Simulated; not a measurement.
Cell of (SiC)7/(MgO)7 wurtzite (11-20) superlattice on SiC (SiC and MgO held in this type, which need not be the stable form), relaxed at this level with a, b, angles of the cell held:

```
CELL_PARAMETERS angstrom
      5.35535     0.00000     0.00000
      0.00000     5.07423     0.00000
      0.00000     0.00000    22.86456
ATOMIC_POSITIONS crystal
  Si 0.99258 0.98736 0.00353
  C  0.98794 0.34676 0.00425
  Si 0.67409 0.48736 0.00353
  C  0.67873 0.84676 0.00425
  Si 0.50469 0.97608 0.06869
  C  0.49427 0.35203 0.06774
  Si 0.16198 0.47608 0.06869
  C  0.17239 0.85203 0.06774
  Si 0.00138 0.97820 0.13624
  C  0.99862 0.35413 0.13686
  Si 0.66528 0.47820 0.13624
  C  0.66804 0.85413 0.13686
  Si 0.50156 0.97769 0.20410
  C  0.49835 0.35363 0.20410
  Si 0.16510 0.47769 0.20410
  C  0.16831 0.85363 0.20410
  Si 0.00138 0.97820 0.27197
  C  0.99862 0.35413 0.27135
  Si 0.66528 0.47820 0.27197
  C  0.66804 0.85413 0.27135
  Si 0.50469 0.97608 0.33951
  C  0.49427 0.35203 0.34047
  Si 0.16198 0.47608 0.33951
  C  0.17239 0.85203 0.34047
  Si 0.99258 0.98736 0.40468
  C  0.98794 0.34676 0.40396
  Si 0.67409 0.48736 0.40468
  C  0.67873 0.84676 0.40396
  Mg 0.50247 0.00623 0.47628
  O  0.52682 0.40186 0.47369
  Mg 0.16420 0.50623 0.47628
  O  0.13984 0.90186 0.47369
  Mg 0.99902 0.01611 0.55189
  O  0.02085 0.40767 0.55342
  Mg 0.66765 0.51611 0.55189
  O  0.64581 0.90767 0.55342
  Mg 0.50312 0.01725 0.62867
  O  0.51691 0.40964 0.62788
  Mg 0.16355 0.51725 0.62867
  O  0.14976 0.90964 0.62788
  Mg 0.00442 0.01673 0.70410
  O  0.01557 0.40934 0.70410
  Mg 0.66224 0.51673 0.70410
  O  0.65110 0.90934 0.70410
  Mg 0.50312 0.01725 0.77954
  O  0.51691 0.40964 0.78032
  Mg 0.16355 0.51725 0.77954
  O  0.14976 0.90964 0.78032
  Mg 0.99902 0.01611 0.85631
  O  0.02085 0.40767 0.85478
  Mg 0.66765 0.51611 0.85631
  O  0.64581 0.90767 0.85478
  Mg 0.50247 0.00623 0.93193
  O  0.52682 0.40186 0.93452
  Mg 0.16420 0.50623 0.93193
  O  0.13984 0.90186 0.93452
```

Calculation: PBE (plane waves to 420 eV, PAW). Spin–orbit coupling is left out. Its k-point mesh 5×5×1, Fermi–Dirac width 0.01 eV.

Task: Give the plane-averaged electrostatic potential energy of an electron along the normal (the smooth PAW potential), about its mean over the cell.

Result: 
```csv
z (Å),V (eV)
0.000,-4.94
0.286,-3.87
0.572,0.72
0.715,2.61
1.000,1.81
1.286,-2.87
1.572,-5.19
1.858,-2.36
2.001,0.13
2.286,3.73
2.572,1.94
2.858,-2.93
3.001,-4.68
3.287,-4.27
3.573,0.32
3.858,3.80
4.144,1.57
4.287,-0.93
4.573,-4.85
4.859,-3.90
5.145,0.82
5.430,3.84
5.573,3.14
5.859,-1.45
6.145,-5.06
6.431,-3.58
6.574,-1.28
6.859,3.18
7.145,2.97
7.431,-1.61
7.717,-5.07
7.860,-4.96
8.146,-1.25
8.431,2.83
8.717,1.41
9.003,-3.26
9.146,-4.84
9.432,-4.05
9.717,0.69
10.003,4.54
10.146,4.79
10.432,1.17
10.718,-3.34
11.004,-3.61
11.289,0.69
11.432,3.20
11.718,5.20
12.004,3.94
12.290,-1.00
12.576,-4.51
12.718,-4.31
13.004,-0.26
13.290,4.56
13.576,5.50
13.719,4.52
14.005,-0.32
14.290,-4.20
14.576,-2.92
14.862,2.06
15.005,4.30
15.291,5.36
15.576,2.49
15.862,-2.60
16.148,-4.44
16.291,-3.23
16.577,1.68
16.863,5.24
17.148,4.76
17.291,2.85
17.577,-2.27
17.863,-4.38
18.149,-1.13
18.435,3.93
18.577,5.33
18.863,5.00
19.149,0.58
19.435,-3.95
19.721,-3.79
19.864,-1.77
20.149,3.33
20.435,5.21
20.721,3.83
20.864,1.51
21.150,-3.16
21.436,-3.75
21.721,0.39
22.007,4.53
22.150,4.78
22.436,1.49
22.722,-3.46
```
